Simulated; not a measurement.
**A computed series for NaCl: pressure series**

Consider NaCl in the anti-NiAs type structure, with Cl on the Ni sites and Na on the As sites (space group P6_3/mmc, No. 194; a = 3.857 Å, c = 6.986 Å; a cell from a computed database, its experimental status unchecked).

Cell and atoms are relaxed at each pressure.

Level of theory: DFT with PBEsol, PAW potentials and a 420 eV plane-wave cutoff, spin-orbit coupling left out.

```json
[
 {"P (GPa)": "-2.00", "V (Å³/atom)": "24.952"},
 {"P (GPa)": "-1.00", "V (Å³/atom)": "23.545"},
 {"P (GPa)": "0.30", "V (Å³/atom)": "22.232"},
 {"P (GPa)": "0.70", "V (Å³/atom)": "21.901"},
 {"P (GPa)": "1.51", "V (Å³/atom)": "21.310"},
 {"P (GPa)": "3.00", "V (Å³/atom)": "20.403"},
 {"P (GPa)": "5.02", "V (Å³/atom)": "19.438"},
 {"P (GPa)": "7.50", "V (Å³/atom)": "18.507"},
 {"P (GPa)": "10.00", "V (Å³/atom)": "17.758"}
]
```

A third-order Birch–Murnaghan fit to these points gives V₀ = 22.50 Å³/atom, B₀ = 24 GPa and B₀′ = 4.6. At pressure 10 GPa the volume is 78.9 % of V₀.

Between the base and pressure 1.5 GPa the gap moves from 4.38 eV to 4.58 eV, a mean slope of 130 meV/GPa.

Load acts through the strain it causes; cell and atoms are relaxed under it. Whether these cells are dynamically stable was not tested. No other phases were tried under pressure. The base started in P-62m and relaxed to P6_3/mmc at this level. This is not the structure that NaCl has at room temperature and ambient pressure.
